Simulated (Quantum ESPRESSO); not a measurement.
Short convergence ladders for the (111) slab of BaF2 (cut from a parent of space group no. 225; 6 atoms in the cell)

```
CELL_PARAMETERS angstrom
      4.37091     0.00000     0.00000
      2.18546     3.78532     0.00000
      0.00000     0.00000    19.35318
ATOMIC_POSITIONS crystal
  Ba 0.00000 0.00000 0.40780
  Ba 0.33333 0.33333 0.59220
  F  0.66667 0.66667 0.36170
  F  0.33333 0.33333 0.45390
  F  0.00000 0.00000 0.54610
  F  0.66667 0.66667 0.63830
```

Base method: PBE, PseudoDojo standard norm-conserving (PBE) pseudopotentials (plane waves; Quantum ESPRESSO).

Base settings: ecutwfc = 85 Ry; occupations = smearing; smearing = fd; degauss = 0.000734986 Ry; mixing_mode = local-TF; potentials = {Ba: Ba.upf, F: F.upf}; K_POINTS = automatic 3 3 1 0 0 0; conv_thr = 1e-08 Ry; mixing_beta = 0.2.

The count of work is k-points × plane waves × bands × iterations; it is no time. Core times come from one kind of shared machine, to one figure; runs under 30 s give none.

**The vacuum**

The mesh stays at the base's, so the ladder's end is converged at best in this setting alone.

Only quantities that move along the ladder and can be compared are tabulated.

```csv
vacuum between outermost atoms (Å),free energy less the last step's (meV/atom),largest difference of a force vector from the last step's (eV/Å),gap on the mesh (eV),count of work / last,core time / last (rough)
3.0,18.02,0.167,5.637,0.13,0.08
5.0,0.42,0.003,5.882,0.17,0.1
14.0,0.00,0.000,6.269,0.42,0.4
30.0,0.00,0.000,6.272,1.0,1
```

Smallest vacuum between outermost atoms (Å) that holds the forces within 0.005 eV/Å of the last step, with all finer ones: 5.0, at 0.17 of the last step's count of work and about 0.1 of the last step's time; the step before is off by 0.17 eV/Å.

Smallest vacuum between outermost atoms (Å) that holds the free energy within 0.5 meV/atom of the last step, with all finer ones: 5.0, at 0.17 of the last step's count of work and about 0.1 of the last step's time; the step before is off by 18 meV/atom.

Smallest vacuum between outermost atoms (Å) that holds the gap on the mesh within 0.02 eV of the last step, with all finer ones: 14.0, at 0.42 of the last step's count of work and about 0.4 of the last step's time; the step before is off by 0.39 eV.

**The k-point mesh**

Only quantities that move along the ladder and can be compared are tabulated.

| K_POINTS | free energy less the last step's (meV/atom) | largest difference of a force vector from the last step's (eV/Å) | count of work / last | core time / last (rough) |
|---|---|---|---|---|
| automatic 2 2 1 0 0 0 | 9.99 | 0.049 | 0.19 | 0.3 |
| automatic 3 3 1 0 0 0 | 0.11 | 0.001 | 0.21 | 0.3 |
| automatic 5 5 1 0 0 0 | 0.00 | 0.000 | 0.37 | 0.5 |
| automatic 10 10 1 0 0 0 | 0.00 | 0.000 | 1.0 | 1 |

Coarsest K_POINTS that holds the free energy within 2 meV/atom of the last step, with all finer ones: automatic 3 3 1 0 0 0, at 0.21 of the last step's count of work and about 0.3 of the last step's time; the step before is off by 10.0 meV/atom.

Coarsest K_POINTS that holds the forces within 0.01 eV/Å of the last step, with all finer ones: automatic 3 3 1 0 0 0, at 0.21 of the last step's count of work and about 0.3 of the last step's time; the step before is off by 0.049 eV/Å.

On the base run: the starting cell has typed, rounded lattice constants, without a prior relaxation at this level. The slab is cut from that crystal, and its faces are unrelaxed. Its lattice was rescaled by up to half a per cent. Spin polarisation is off, though cut faces can carry moments; a gap of a slab can lie between surface states.
